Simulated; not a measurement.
The reference is a 16-atom supercell of AlP in the zinc blende structure (space group F-43m, No. 216; a = 5.470 Å) at its relaxed geometry.

All numbers come from plane-wave PAW DFT at the PBEsol level (unnamed code 420 eV), spin-orbit coupling left out, earlier PAW set.

For the base:

| Item | Result |
|---|---|
| Pressure | 0.0 GPa |

The change: one H atom is added in an open site, starting 2.23 Å from the nearest host atom, atoms relaxed at fixed cell, starting from a slightly rattled geometry.

Question: Estimate the effect on the final site of the added atom.

Answer: The added atom ends with an Al as its nearest neighbour at 2.02 Å, and a P only a little farther off at 2.19 Å.

Question: What happens to the largest displacement of a host atom from its site in the perfect cell?

Answer: The largest displacement of a host atom from its site in the perfect cell amounts to 0.07 Å.

Question: Predict the new pressure.

Answer: The pressure stays essentially unchanged (0.1 GPa, from 0.0 GPa before the change).

AlP itself is non-magnetic, but the cell with one H has an odd number of electrons, and a lower state with an unpaired spin was not ruled out. In so small a cell the defect repeats every few ångströms: this is an ordered compound, not a dilute defect. A case with no gap was solved on a k-mesh chosen for an insulator, which is coarse for it. Seeded moments were not kept for H interstitial (started 2.23 Å from the nearest host atom). The defect cell is spin-polarised and ends with 0.0 μB.
